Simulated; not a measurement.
Hypothetical fluorite HfGe2, pressure series

The reference is HfGe2 in the fluorite structure (space group Fm-3m, No. 225; a = 6.3567 Å; a hypothetical phase, not in the database extracts checked).

Cell and atoms are relaxed at each pressure.

The values are results of PBEsol (plane waves to 420 eV, PAW, without spin-orbit coupling), earlier PAW set, not measurements.

Notes on the quantities. enthalpy: H = E + PV relative to the base's energy.

| case | shortest interatomic distance | enthalpy |
|---|---|---|
| base | 2.753 Å | – |
| pressure −2 GPa | 2.775 Å | -0.27 eV/atom |
| pressure −1 GPa | 2.764 Å | -0.13 eV/atom |
| pressure 0.9 GPa | 2.743 Å | +0.12 eV/atom |
| pressure 2.1 GPa | 2.731 Å | +0.28 eV/atom |
| pressure 4.5 GPa | 2.709 Å | +0.59 eV/atom |
| pressure 9 GPa | 2.673 Å | +1.15 eV/atom |
| pressure 15 GPa | 2.632 Å | +1.86 eV/atom |
| pressure 22.5 GPa | 2.591 Å | +2.72 eV/atom |
| pressure 30 GPa | 2.556 Å | +3.54 eV/atom |

Load acts through the strain it causes; cell and atoms are relaxed under it. No phonon test of stability was made. No other phases were tried under pressure. All final runs are without spin polarisation.

The program is a first-principles code.
